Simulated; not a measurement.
Start from Al in the fcc (Cu type) structure (space group Fm-3m, No. 225; a = 4.015 Å; relaxed with 0.1 eV smearing). Axes: x, y, z lie along the cube axes.

Calculations: unnamed code, PBEsol, PAW, cutoff 420 eV, spin-orbit coupling left out.

For the base:

* **Shortest interatomic distance**: 2.839 Å

It is then changed as follows: biaxial strain −2.50 %, plane normal [001], relaxed out of plane (Cartesian); in-plane vectors clamped, the third vector and the atoms free.

Problem. What does the calculation give for the in-plane stress after the change?

Solution. The mean in-plane stress (compression positive) amounts to +3.3 GPa.

Whether these cells are dynamically stable was not tested.
